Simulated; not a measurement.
Band-edge transport in semiconductors and insulators: LiNbO₃ (R3c) under several functionals (unnamed code without spin-orbit coupling). The PBE cell:

```
LiNbO3
1.0
    2.59494     1.49819     4.67151
   -2.59494     1.49819     4.67151
    0.00000    -2.99637     4.67151
Li Nb O
2 2 6
Cartesian
  0.00000   0.00000   3.93440
  0.00000   0.00000  10.94166
  0.00000   0.00000  14.00754
  0.00000   0.00000   7.00028
 -0.64222  -1.45867   5.54442
  1.58436   0.17315   5.54442
 -0.94213   1.28552   5.54442
 -1.65280  -0.21267   7.88018
  0.64222   1.53770   7.88018
  1.01058  -1.32503   7.88018
```

```csv
Functional,cell relaxed with,volume (Å³/atom),band gap,electron conductivity mass,hole conductivity mass,"Seebeck coefficient, n-type 1e19 cm⁻³"
PBE,PBE,10.90,3.54 eV,1.71 mₑ,3.6 mₑ,-572 μV/K
PBEsol,PBEsol,10.52,3.50 eV,1.64 mₑ,3.6 mₑ,-566 μV/K
r2SCAN,PBEsol,10.52,?,?,?,?
```

Given the cheaper levels, estimate the r2SCAN row.


- r2SCAN, band gap: 3.95 eV
- r2SCAN, electron conductivity mass: 1.72 mₑ
- r2SCAN, hole conductivity mass: 3.8 mₑ
- r2SCAN, Seebeck coefficient, n-type 1e19 cm⁻³: -570 μV/K

For the band gap, PBE gives 3.54 eV and r2SCAN 3.95 eV: PBE lies 11 % below.

The PBE and r2SCAN rows stand on cells whose volumes differ by 3.6 %, so the difference holds the effect of the cell as well as that of the functional.

Masses are for dilute carriers at 300 K, harmonic means over directions unless an axis is named. Seebeck coefficients are for the stated density at 300 K, with one relaxation time for all states and whether or not that doping can be reached. Spin-orbit coupling is left out.
